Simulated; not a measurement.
The reference is SiC (space group P6_3mc, No. 186; a = 3.0781 Å, c = 10.0760 Å). Axes: x lies along a and z along c of the hexagonal cell.

Computed with PBEsol (plane waves to 420 eV, PAW, no SOC).

One thing is altered: an isotropic linear strain of −2.25 %; the atoms relax in the strained cell.

**Question.** Predict the stress tensor and what it implies for the stiffness.

**Answer.** Stress of the strained cell less that of the base (GPa, compression positive):
```
  17.37    0.00    0.00
   0.00   17.37    0.00
   0.00    0.00   17.16
```

Then B = −ΔP/(ΔV/V₀) with ΔV/V₀ = -0.0660 gives secant stiffness values (nonlinear terms included at this strain): B (at held cell shape, above the free-shape value) ≈ 262 GPa.

As a check, the harmonic strain energy −½ V₀ Δσ:ε is 38 meV/atom; the computed energy rise is 35 meV/atom.

No phonon test of stability was made.

The program is an electronic-structure code.
